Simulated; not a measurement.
# AlN: Al → Ga

Base system: AlN in the wurtzite structure (space group P6_3mc, No. 186; a = 3.1298 Å, c = 5.0173 Å).

One thing is altered: full substitution Al → Ga, then cell and atoms are relaxed.

Computed with an electronic-structure code, PBE, PAW, cutoff 420 eV, no SOC, earlier PAW set. Γ-centred 12×12×6 mesh, Fermi–Dirac width 0.05 eV, for the changed cell.

```json
[
 {"quantity": "volume per atom", "base": "10.64 Å³", "changed": "11.76 Å³", "shift": "+1.12 Å³"},
 {"quantity": "density", "base": "3.20 g/cm³", "changed": "5.91 g/cm³", "shift": "+2.71 g/cm³"},
 {"quantity": "c/a ratio", "base": "1.603", "changed": "1.629", "shift": "+0.026"},
 {"quantity": "shortest interatomic distance", "base": "1.902 Å", "changed": "1.967 Å", "shift": "+0.065 Å"},
 {"quantity": "band gap", "base": "4.04 eV", "changed": "1.71 eV", "shift": "-2.33 eV"},
 {"quantity": "gap character", "base": "direct at Γ", "changed": "direct at Γ", "shift": "–"},
 {"quantity": "width of the top valence band", "base": "2.34 eV", "changed": "2.67 eV", "shift": "+0.33 eV"},
 {"quantity": "electron mass (principal values)", "base": "0.28, 0.30, 0.30 mₑ (at Γ)", "changed": "0.14, 0.16, 0.16 mₑ (at Γ)", "shift": "–"},
 {"quantity": "valence-band top at Γ (three highest levels, from the VBM)", "base": "0.00, -0.20, -0.20 eV", "changed": "0.00, 0.00, -0.04 eV", "shift": "–"}
]
```

Final structure:

```xyz
4
Lattice="3.2186 0.0000 0.0000 -1.6093 2.7874 0.0000 0.0000 0.0000 5.2435" Properties=species:S:1:pos:R:3 pbc="T T T"
Ga     1.6093     0.9291     0.0051
Ga     0.0000     1.8583     2.6268
N      1.6093     0.9291     3.2732
N      0.0000     1.8583     0.6514
```

Masses are band curvatures over ±0.01 Å⁻¹ around the edge. Whether these cells are dynamically stable was not tested.
